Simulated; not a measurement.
**Li(Nb,Ta)O3 alloys, LiNbO3 type start, 20-atom cells**

Cells and atoms relaxed. Order is of the mixed sites (0 random, negative unlike neighbours favoured); cells of high symmetry are ordered arrangements. Sheared cells and those that changed their type are left out. Enthalpies are against end members in the LiNbO3 type type. The LiNbO3 type type need not be the stable form of every end member, so that mixing against the stable forms can cost more.

All values below come from PBE (plane waves to 420 eV, PAW). Scalar-relativistic, without spin–orbit coupling; the runs are not spin-polarised; PBE gaps are too small against experiment.

```json
[
 {"site fractions": "(1) Nb 0.250, Ta 0.750", "space group": "P1", "order in the first shell": "-0.33", "volume (Å³/atom)": "10.85", "mixing enthalpy (meV a site of the first mixed sublattice)": "5", "PBE gap (eV)": "3.60"},
 {"site fractions": "(2) Nb 0.500, Ta 0.500", "space group": "Pc", "order in the first shell": "-0.33", "volume (Å³/atom)": "10.86", "mixing enthalpy (meV a site of the first mixed sublattice)": "6", "PBE gap (eV)": "3.59"},
 {"site fractions": "(3) Nb 0.500, Ta 0.500", "space group": "R3", "order in the first shell": "-1.00", "volume (Å³/atom)": "10.86", "mixing enthalpy (meV a site of the first mixed sublattice)": "10", "PBE gap (eV)": "3.56"},
 {"site fractions": "(4) Nb 0.500, Ta 0.500", "space group": "Pc", "order in the first shell": "+0.33", "volume (Å³/atom)": "10.88", "mixing enthalpy (meV a site of the first mixed sublattice)": "3", "PBE gap (eV)": "3.54"},
 {"site fractions": "(5) Nb 0.750, Ta 0.250", "space group": "P1", "order in the first shell": "-0.33", "volume (Å³/atom)": "10.88", "mixing enthalpy (meV a site of the first mixed sublattice)": "5", "PBE gap (eV)": "3.52"}
]
```
